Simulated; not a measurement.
## Response to strain in BeSe

Base system: BeSe in the zinc blende structure (space group F-43m, No. 216; a = 5.1776 Å). Axes: x, y, z lie along the cube axes.

Strains are applied to the cell and any free atomic positions relax; under biaxial strain the out-of-plane vector relaxes too.

Level of theory: plane-wave PAW DFT at the PBE level (unnamed code 420 eV), scalar-relativistic without spin-orbit coupling.

Candidates:
(a) biaxial strain −0.50 %, plane normal [001], relaxed out of plane
(b) biaxial strain −1.00 %, plane normal [001], relaxed out of plane
(c) biaxial strain +2.00 %, plane normal [001], relaxed out of plane
(d) biaxial strain +0.50 %, plane normal [001], relaxed out of plane
(e) biaxial strain −3.00 %, plane normal [001], relaxed out of plane

Q: Order them by out-of-plane strain, lowest first.

A: (c) biaxial strain +2.00 %, plane normal [001], relaxed out of plane (-1.56 %), (d) biaxial strain +0.50 %, plane normal [001], relaxed out of plane (-0.38 %), (a) biaxial strain −0.50 %, plane normal [001], relaxed out of plane (+0.39 %), (b) biaxial strain −1.00 %, plane normal [001], relaxed out of plane (+0.77 %), (e) biaxial strain −3.00 %, plane normal [001], relaxed out of plane (+2.26 %)

No phonon test of stability was made.
